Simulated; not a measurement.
A structure of WSe2 on TaS2 (TaS2 trigonal-prismatic (1H); WSe2 trigonal-prismatic (1H); facing atoms over hollows or bridges; layers strained to one cell) off equilibrium:

```xyz
6
Lattice="3.3128 0.0000 0.0000 -1.6564 2.8690 0.0000 0.0000 0.0000 27.6000" Properties=species:S:1:pos:R:3 pbc="T T T"
S      1.6564     0.9563     9.0000
Ta     0.0000     1.9127    10.5700
S      1.6564     0.9563    12.1400
Se     0.0000     0.0000    15.2400
W      1.6564     0.9563    16.9200
Se     0.0000     0.0000    18.6000
```

Calculation: PBE+D3(BJ) (plane waves to 420 eV, PAW). Scalar-relativistic, without spin–orbit coupling; the runs are not spin-polarised. Its k-point mesh 15×15×1, Fermi–Dirac width 0.05 eV. A dipole correction is on.

**Question.** What forces act on the atoms (eV/Å, in the order given)?

**Answer.** 
```
atom     Fx     Fy      Fz
----  -----  -----  ------
S1    0.000  0.000   0.059
Ta2   0.000  0.000   0.087
S3    0.000  0.000  -0.042
Se4   0.000  0.000   0.023
W5    0.000  0.000  -0.035
Se6   0.000  0.000  -0.091
```
